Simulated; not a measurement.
Consider TiAl (space group P4/mmm, No. 123; a = 2.824 Å, c = 4.075 Å; relaxed with 0.1 eV smearing). Axes: x, y, z lie along a, b, c of the conventional cell.

(Cell as relaxed with PBE.)

Levels (PAW, earlier PAW set): PBE (420 eV, scalar-relativistic without spin-orbit coupling); PBEsol (420 eV, scalar-relativistic without spin-orbit coupling).

Each level relaxes its own structure.

```json
[
 {"base": "volume per atom", "PBE": "16.25 Å³", "PBEsol": "15.78 Å³"},
 {"base": "lattice parameter a", "PBE": "2.824 Å", "PBEsol": "2.796 Å"},
 {"base": "band gap", "PBE": "zero", "PBEsol": "zero"}
]
```

Perturbation: biaxial strain −1.06 %, plane normal [001], relaxed out of plane (Cartesian); in-plane vectors clamped, the third vector and the atoms free.

| quantity | PBE | PBEsol |
|---|---|---|
| shortest interatomic distance (the clamped in-plane lattice parameter) | 2.794 Å | 2.766 Å |
| out-of-plane strain | +1.04 % | [?] |
| pressure (mean of the normal stresses, compression positive) | 1.3 GPa | [?] |

Q: Given the PBE results, estimate the missing ones of PBEsol.

A: 
- out-of-plane strain, PBEsol: +1.09 %
- pressure (mean of the normal stresses, compression positive), PBEsol: 1.3 GPa

PBE's shortest interatomic distance lies 0.028 Å above PBEsol's (1.0 %); PBE's out-of-plane strain lies 0.05 % below PBEsol's; the two agree on the pressure. Neither level is exact; PBEsol is the comparison here, not a measurement.

Stability against distortions was not tested. The final runs are not spin-polarised.
